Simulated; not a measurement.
**Input and output of a self-consistent single point for MgF2 (Cmm2, 6 atoms in the cell) (unnamed code)**

Method: PBE (plane waves, PAW; the unnamed code).

The input file:

Unnamed-code input:
```yaml
# MgF2
crystal:
  lattice:
    - [4.59690000, 0.00000000, 0.00000000]
    - [0.00000000, 4.59690000, 0.00000000]
    - [0.00000000, 0.00000000, 3.03475000]
  atoms:
    - { symbol: Mg, position: [0.00000000, 0.00000000, 0.01647600] }
    - { symbol: Mg, position: [0.50000000, 0.50000000, 0.50000000] }
    - { symbol: F, position: [0.30300000, 0.30300000, 0.00000000] }
    - { symbol: F, position: [0.80300000, 0.19700000, 0.50000000] }
    - { symbol: F, position: [0.19700000, 0.80300000, 0.50000000] }
    - { symbol: F, position: [0.69700000, 0.69700000, 0.00000000] }
basis:
  ecutwfc: 420.0
kpoints:
  mp_grid: { grid: [5, 5, 7] }
hamiltonian:
  xc: pbe
  pseudopotentials: { kind: paw }
scf:
  occupations: { method: fermi_dirac, width: 0.05 }
output:
  forces: true
  eigenvalues: true
  stress: true
```

Output, abridged:

```
WARN dft: RAYON_NUM_THREADS=1 ignored (pool sized by the plan → 1); use --threads N
Pseudopotentials: kind: paw
Pseudopotential: Mg, paw, valence charge 10
Pseudopotential: F, paw, valence charge 7
Crystal: 6 atoms, lattice volume = 64.129 Å³
Basis set: ecut = 420 eV, 1227 PW (Γ), exchange–correlation on 64×64×48 points (8 copies of the dense FFT grid, shifted against one another)
Bands: 30, of which v1, the nominal top of the filled ones, is band 24 counted from 1 (23 counted from 0)
Symmetry: 4 space group operations
Space group: Cmm2 (ITA 35), of the structure as read, at distance tolerance 4.0e-5 Å
k-points: 36 of 175 (time reversal used)
Initial density: superposition of atomic densities (neutral atoms: chi_scale 0, normalization atom), corrected by the library's trained network
Initial wavefunctions: pseudopotential atomic-orbital guess
Eigensolver: davidson
Functional: x = pbe(κ = 0.804, μ = 0.2195149727645171), c = pbe(β = 0.06672455060314922)
SCF iter   1: F=—  HF=-7091.017143 eV  |F-HF|=—  |Δ(HF+E_count)|=         —  Δρ=6.96e-4  dr2=1.81e-4  ethr=1.77e-3  ⟨swp⟩=6.0  Hψ=4920  notcnv=0  defer=1
all-band conjugate gradients solve this SCF's bands
preconditioner: auto → Resta (q_TF=auto, 2.600 Å⁻¹)
SCF iter   2: F=—  HF=-7091.017125 eV  |F-HF|=—  |Δ(HF+E_count)|=   1.81e-5  Δρ=4.00e-4  dr2=7.44e-5  ethr=3.77e-7  ⟨swp⟩=2.2  Hψ=2255  notcnv=0  defer=4
SCF iter   3: F=—  HF=-7091.017335 eV  |F-HF|=—  |Δ(HF+E_count)|=   2.10e-4  Δρ=1.86e-4  dr2=1.52e-5  ethr=1.55e-7  ⟨swp⟩=2.0  Hψ=1881  notcnv=0  defer=4
SCF iter   4: F=—  HF=-7091.017331 eV  |F-HF|=—  |Δ(HF+E_count)|=   3.77e-6  Δρ=4.03e-5  dr2=8.79e-7  ethr=3.16e-8  ⟨swp⟩=2.1  Hψ=1503  notcnv=0  defer=4
SCF iter   5: F=—  HF=-7091.017332 eV  |F-HF|=—  |Δ(HF+E_count)|=   8.03e-7  Δρ=2.09e-5  dr2=1.67e-7  ethr=1.83e-9  ⟨swp⟩=2.0  Hψ=1732  notcnv=0  defer=4
SCF iter   6: F=-7091.017332 eV  HF=-7091.017332 eV  |F-HF|=1.07e-9  |Δ(HF+E_count)|=   3.09e-7  Δρ=5.83e-6  dr2=1.06e-8  ethr=2.08e-10  ⟨swp⟩=7.4  Hψ=4590  notcnv=0
SCF 1 converged in 6 iterations: F = -7091.017332 eV  dr2 = 1.06e-8
SCF converged after 6 iterations
Free energy (F): -7091.017332 eV
Harris-Foulkes:  -7091.017332 eV  (|F-HF|=1.07e-9)
Internal energy: -7091.017332 eV  (E = F + TS)
E sigma→0 (E₀):  -7091.017332 eV
Fermi energy:    6.265162 eV
--- Per-component energies (eV) ---
  E_band       = -809.436121
  E_kinetic    = 988.734909
  E_local      = -5277.896628  (includes V_loc(G=0)·N_el)
  E_nonlocal   = 484.075599
  E_hartree    = 1902.658554
  E_xc         = -381.247418
  E_vxc        = -489.237310  (∫ρ·V_xc dr)
  E_paw        = -1387.848110  (= ΣΔE_a)
  E_vpaw       = -320.443046  (= ΣTr[D̂ρ^β])
  E_aug_tail   = 0.008268  (compensation charges beyond the density's cutoff)
  E_ewald      = -3419.502505
  E_smearing   = -0.000000  (= −TS)
  E_closure    = -0.000000  (closes the sum)
  Σ components = -7091.017332   (vs F -7091.017332, Δ=0.00e0)
--- Forces (eV/Å), atoms counted from 1 ---
  atom   1  Mg    -0.00000000    -0.00000000    -0.50051944
  atom   2  Mg     0.00000000    -0.00000000     0.01285065
  atom   3  F     -0.03802550    -0.03802550     0.00883140
  atom   4  F     -0.05709710     0.05709710     0.23499682
  atom   5  F      0.05709710    -0.05709710     0.23499682
  atom   6  F      0.03802550     0.03802550     0.00883140
  max |Σ_I F_I| component: 1.23e-5 eV/Å
--- Stress (GPa, compression-positive) ---
        6.548204      -0.114814       0.000000
       -0.114814       6.548204       0.000000
        0.000000       0.000000       7.162758
  P = ⅓ Tr σ = 6.7531 GPa (67.531 kbar)
  The stress holds the Pulay correction. Without it, at fixed plane waves, as pw.x and ABINIT print it: P = 6.0756 GPa
--- Band table (eV; the first three rows and the last of 36) ---
  k-point 0: bands = ["-68.1287", "-68.1246", "-34.9098", "-34.9071", "-34.8816", "-34.8786", "-34.8769", "-34.8719", "-18.1885", "-17.3247", "-17.3212", "-17.2606", "-1.5076", "0.0508", "0.4975", "0.5008", "0.6916", "0.7188", "1.3750", "1.3751", [...]
  k-point 1: bands = ["-68.1282", "-68.1242", "-34.9073", "-34.9046", "-34.8858", "-34.8814", "-34.8812", "-34.8784", "-18.1100", "-17.3134", "-17.3098", "-17.2690", "-1.3774", "0.1907", "0.4990", "0.5586", "0.5621", "0.6461", "1.2017", "1.2022", [...]
  k-point 2: bands = ["-68.1271", "-68.1232", "-34.9059", "-34.9021", "-34.9014", "-34.8985", "-34.8815", "-34.8782", "-17.9051", "-17.3150", "-17.2878", "-17.2843", "-1.0327", "0.1366", "0.3695", "0.5807", "0.5961", "0.5990", "0.7921", "0.9741", [...]
  k-point 35: bands = ["-68.1262", "-68.1224", "-34.9219", "-34.9194", "-34.8964", "-34.8927", "-34.8820", "-34.8786", "-17.5065", "-17.4823", "-17.3166", "-17.3054", "-1.1155", "-1.0555", "-0.3707", "-0.3594", "0.7985", "1.1015", "1.2008", [...]
```

The run converged in 6 iterations.

The starting cell has typed, rounded lattice constants, without a prior relaxation at this level. Its lattice was rescaled by up to half a per cent. One atom was moved a little off its site on purpose. With a pressure of about 7 GPa the cell is away from its equilibrium volume at this level. The unnamed code's pressure includes its estimate of the finite-basis (Pulay) stress. Without the estimate this run gives 6.08 GPa.
